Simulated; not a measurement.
# CsPbBr3: energy against strain

CsPbBr3 (cubic perovskite, Pm-3m, 43.260 Å³/atom at rest) under an equal strain ε in the (111) plane with the normal axis free, as in a coherent film. PBE in a plane-wave DFT program (PAW, default set), 420 eV, 6×6×6 Γ-centred mesh, Fermi-Dirac smearing 0.05 eV; ions are relaxed within the symmetry of each cell.

Here s stands for strain and y for E less E0.

```csv
strain (%),E less E0 (meV/atom)
-2.50,?
-1.00,0.54
-0.50,0.13
0.00,0.00
0.50,0.13
1.00,0.53
```

**Question.** Fit y against s with a parabola, and predict the withheld value at s = -2.50.

**Answer.** Least squares gives y = -0.003 - 0.0040·s + 0.5371·s². Residuals (row less fit): 0.002, -0.003, 0.003, 0.001, 0.000; standard error 0.003 (degrees of freedom: 2). Twice the quadratic coefficient over the volume, 2 × 0.5371 meV × 10⁴ × 0.1602 / 43.260 Å³, is twice the biaxial elastic modulus of this plane = 40 ± 0.3 GPa. At the withheld row, y = -0.003 - 0.0040 × (-2.5) + 0.5371 × (-2.5)² = 3.364 meV/atom. The calculation gives 3.37 meV/atom, 0.006 meV/atom above the prediction (0.2 % of the range of y in the table). The row lies outside the fitted rows, so this is an extrapolation. The fitted rows scatter only by rounding.

One order more, fitted to all 11 runs of the series, follows each within 0.01, so the series is smooth. The miss is no larger than the rounding of the fitted rows allows at this distance, so it doesn't show a higher term. The primitive cell can neither tilt nor turn polar against its symmetry, as such crystals can under strain. CsPbBr3 is here the ideal cubic form; the compound distorts at low or room temperature. Rows are the converged runs of the series near zero and its far end; series whose fitted rows scatter by over a few per cent of the range, as at a crossing or softening among them, aren't shown in this form. Most that stay on the fit to the last digits aren't either.
